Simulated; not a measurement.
## A self-consistent single point of Zn7Tc (Fm-3m, 8 atoms in the cell) with the unnamed code

Method of the run: PBEsol, PAW files (plane waves; the unnamed code).

Input:

Unnamed-code input:
```yaml
crystal:
  lattice:
    - [0.000000, 3.822910, 3.822910]
    - [3.822910, 0.000000, 3.822910]
    - [3.822910, 3.822910, 0.000000]
  atoms:
    - { symbol: Zn, position: [0.500000, 0.000000, 0.000000] }
    - { symbol: Zn, position: [0.500000, 0.000000, 0.500000] }
    - { symbol: Zn, position: [0.000000, 0.500000, 0.500000] }
    - { symbol: Zn, position: [0.000000, 0.500000, 0.000000] }
    - { symbol: Zn, position: [0.500000, 0.500000, 0.000000] }
    - { symbol: Zn, position: [0.000000, 0.000000, 0.500000] }
    - { symbol: Zn, position: [0.500000, 0.500000, 0.500000] }
    - { symbol: Tc, position: [0.000000, 0.000000, 0.000000] }
basis:
  ecutwfc: 500.0
kpoints:
  mp_grid: { grid: [6, 6, 6] }
hamiltonian:
  xc: pbesol
  pseudopotentials: { paw: { folder: ./paw }, kind: paw }
scf:
  occupations: { method: fermi_dirac, width: 0.1 }
output:
  forces: true
  eigenvalues: true
  stress: true
```

The program printed (abridged):

```
WARN dft: RAYON_NUM_THREADS=1 ignored (pool sized by the plan → 1); use --threads N
Pseudopotentials: kind: paw
Pseudopotential: Zn, paw, valence charge 12
Pseudopotential: Tc, paw, valence charge 15
Crystal: 8 atoms, lattice volume = 111.741 Å³
Basis set: ecut = 500 eV, 2741 PW (Γ), exchange–correlation on 80×80×80 points (8 copies of the dense FFT grid, shifted against one another)
Bands: 60, of which v1, the nominal top of the filled ones, is band 50 counted from 1 (49 counted from 0)
Symmetry: 48 space group operations
Space group: Fm-3m (ITA 225), of the structure as read, at distance tolerance 4.8e-5 Å
k-points: 16 of 216
PAW frozen core: Zn, regenerated for the run's functional, and the local potential with it
PAW frozen core: Tc, regenerated for the run's functional, and the local potential with it
Initial density: superposition of atomic densities (chi_scale 0.1, normalization cell, long waves kept (reshape's long-wave potential 0.00 eV rms))
Initial wavefunctions: pseudopotential atomic-orbital guess
Eigensolver: davidson
Functional: x = pbesol(κ = 0.804, μ = 0.12345679012345678), c = pbesol(β = 0.046)
SCF iter   1: F=—  HF=-28307.260194 eV  |F-HF|=—  |Δ(HF+E_count)|=         —  Δρ=8.73e-2  dr2=1.62e1  ethr=3.10e-3  ⟨swp⟩=8.6  Hψ=4402  notcnv=0  defer=7
all-band conjugate gradients solve this SCF's bands
preconditioner: auto → Kerker (q_TF=auto, 2.674 Å⁻¹)
SCF iter   2: F=—  HF=-28305.260372 eV  |F-HF|=—  |Δ(HF+E_count)|=    2.00e0  Δρ=3.34e-2  dr2=3.66e0  ethr=3.10e-3  ⟨swp⟩=2.6  Hψ=1969  notcnv=0  defer=30
SCF iter   3: F=—  HF=-28304.667673 eV  |F-HF|=—  |Δ(HF+E_count)|=   5.93e-1  Δρ=1.84e-2  dr2=7.08e-1  ethr=3.10e-3  ⟨swp⟩=2.6  Hψ=1553  notcnv=0  defer=27
SCF iter   4: F=—  HF=-28304.511097 eV  |F-HF|=—  |Δ(HF+E_count)|=   1.57e-1  Δρ=8.35e-3  dr2=5.88e-2  ethr=7.15e-4  ⟨swp⟩=2.1  Hψ=1727  notcnv=0  defer=27
SCF iter   5: F=—  HF=-28304.511158 eV  |F-HF|=—  |Δ(HF+E_count)|=   6.10e-5  Δρ=1.95e-3  dr2=5.47e-3  ethr=5.93e-5  ⟨swp⟩=2.6  Hψ=1943  notcnv=0  defer=22
SCF iter   6: F=—  HF=-28304.510053 eV  |F-HF|=—  |Δ(HF+E_count)|=   1.11e-3  Δρ=8.16e-4  dr2=3.95e-4  ethr=5.53e-6  ⟨swp⟩=2.0  Hψ=1630  notcnv=0  defer=22
SCF iter   7: F=—  HF=-28304.509997 eV  |F-HF|=—  |Δ(HF+E_count)|=   5.57e-5  Δρ=5.46e-4  dr2=1.47e-4  ethr=3.99e-7  ⟨swp⟩=2.0  Hψ=1659  notcnv=0  defer=22
SCF iter   8: F=—  HF=-28304.509950 eV  |F-HF|=—  |Δ(HF+E_count)|=   4.67e-5  Δρ=1.28e-4  dr2=2.86e-5  ethr=1.49e-7  ⟨swp⟩=2.0  Hψ=1542  notcnv=0  defer=22
SCF iter   9: F=—  HF=-28304.509953 eV  |F-HF|=—  |Δ(HF+E_count)|=   2.54e-6  Δρ=4.10e-5  dr2=3.12e-6  ethr=2.89e-8  ⟨swp⟩=2.0  Hψ=1124  notcnv=0  defer=22
SCF iter  10: F=-28304.509952 eV  HF=-28304.509952 eV  |F-HF|=6.16e-8  |Δ(HF+E_count)|=   8.18e-7  Δρ=7.39e-6  dr2=9.37e-8  ethr=1.01e-10  ⟨swp⟩=11.1  Hψ=5564  notcnv=0
SCF 1 converged in 10 iterations: F = -28304.509952 eV  dr2 = 9.37e-8
SCF converged after 10 iterations
Free energy (F): -28304.509952 eV
Harris-Foulkes:  -28304.509952 eV  (|F-HF|=6.16e-8)
Internal energy: -28304.443233 eV  (E = F + TS)
E sigma→0 (E₀):  -28304.476593 eV
Entropy (-TS):   -0.066719 eV (-8.340 meV/atom)
Fermi energy:    13.347187 eV
--- Per-component energies (eV) ---
  E_band       = 352.217962
  E_kinetic    = 1663.109130
  E_local      = -13106.005248  (includes V_loc(G=0)·N_el)
  E_nonlocal   = 6014.463439
  E_hartree    = 4739.599715
  E_xc         = -787.563983
  E_vxc        = -660.581955  (∫ρ·V_xc dr)
  E_paw        = -16225.961200  (= ΣΔE_a)
  E_vpaw       = -3037.946726  (= ΣTr[D̂ρ^β])
  E_aug_tail   = 0.000459  (compensation charges beyond the density's cutoff)
  E_ewald      = -10607.893881
  E_core_change = 5.808335  (= ΣΔE_core)
  E_smearing   = -0.066719  (= −TS)
  E_closure    = 0.000000  (closes the sum)
  Σ components = -28304.509952   (vs F -28304.509952, Δ=0.00e0)
--- Forces (eV/Å), atoms counted from 1 ---
  atom   1  Zn     0.00000000     0.00000000    -0.00000000
   [... zero for the other atoms too ...]
  max |Σ_I F_I| component: 2.15e-28 eV/Å
--- Stress (GPa, compression-positive) ---
       -1.957856      -0.000000       0.000000
       -0.000000      -1.957856      -0.000000
        0.000000      -0.000000      -1.957856
  P = ⅓ Tr σ = -1.9579 GPa (-19.579 kbar)
  The stress holds the Pulay correction. Without it, at fixed plane waves, as pw.x and ABINIT print it: P = -1.9986 GPa
--- Band table (eV; the first three rows and the last of 16) ---
  k-point 0: bands = ["-53.0143", "-25.1213", "-25.1213", "-25.1213", "2.6294", "4.7340", "4.7340", "4.7340", "4.7837", "4.8833", "4.8833", "5.0989", "5.0989", "5.0989", "5.1047", "5.5819", "5.5819", "5.5819", "5.7082", "5.7082", "5.7082", "5.7942", [...]
  k-point 1: bands = ["-53.0143", "-25.1218", "-25.1214", "-25.1214", "2.8542", "4.7579", "4.7984", "4.7984", "4.8458", "4.9409", "4.9409", "5.1280", "5.1596", "5.1596", "5.1621", "5.5564", "5.6100", "5.6100", "5.6956", "5.6956", "5.7574", "5.8067", [...]
  k-point 2: bands = ["-53.0142", "-25.1229", "-25.1217", "-25.1217", "3.4896", "4.7583", "4.9288", "4.9288", "5.0157", "5.1152", "5.1152", "5.2090", "5.2947", "5.3115", "5.3115", "5.5173", "5.6454", "5.6454", "5.6798", "5.6798", "5.7604", "5.8735", [...]
  k-point 15: bands = ["-53.0142", "-25.1232", "-25.1227", "-25.1224", "4.8928", "4.9293", "5.1404", "5.2670", "5.2715", "5.3034", "5.3316", "5.3589", "5.3633", "5.3837", "5.4965", "5.5170", "5.5525", "5.5878", "5.6088", "5.6322", "5.6845", [...]
```

The run converged in 10 iterations.

The starting cell comes from a database of computed structures (which also holds hypothetical and non-ambient phases and stackings), without a prior relaxation at this level. Spin polarisation is off. The unnamed code's pressure includes its estimate of the finite-basis (Pulay) stress.
